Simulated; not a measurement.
For antifluorite Li2Te, PBEsol (PAW) gives:

lattice parameter a: 6.444 Å
bulk modulus: 27.2 GPa
cohesive energy: 3.09 eV/atom
band gap at the measured cell: 2.39 eV
enthalpy of formation: -1.028 eV/atom

**Question.** What does r²SCAN (plane waves, PAW) give for the same quantities?

**Answer.** 
- lattice constant a: 6.512 Å (goes up by 1.1 %)
- bulk modulus: 26.8 GPa (falls by 1.5 %)
- cohesive energy: 3.00 eV/atom (falls by 0.09 eV/atom)
- band gap at the measured cell: 2.95 eV (grows by 0.56 eV)
- formation enthalpy: -1.195 eV/atom (moves by -0.167 eV/atom)

For comparison: lattice constant a 6.517 Å (measured, temperature not stated, no zero-point or thermal correction; as tabulated in Syrotyuk et al. (2015), arXiv:1510.06546); formation enthalpy -1.229 eV/atom (measured, 298 K, copied from a table, unchecked, no zero-point or thermal correction; as tabulated in Wang et al. (2021), doi:10.1038/s41598-021-94550-5).

Changes are worked out from the printed values.

Unless a cell is named, each level is at its own relaxed cell (PBEsol 22.30, r²SCAN 23.01 Å³/atom).

Levels without +SOC leave out spin–orbit coupling, which shifts energies and cells of such heavy elements.

Spin–orbit coupling is included only where a level's name says +SOC; with heavier elements it mostly lowers gaps and can invert bands. Density-functional gaps are differences of (generalised) Kohn–Sham levels.

Caveats: an element that serves as reference has a cell well above its measured volume (r²SCAN). The program's density-functional and Hartree–Fock values are scalar-relativistic unless marked +SOC, with PAW data made under PBE.
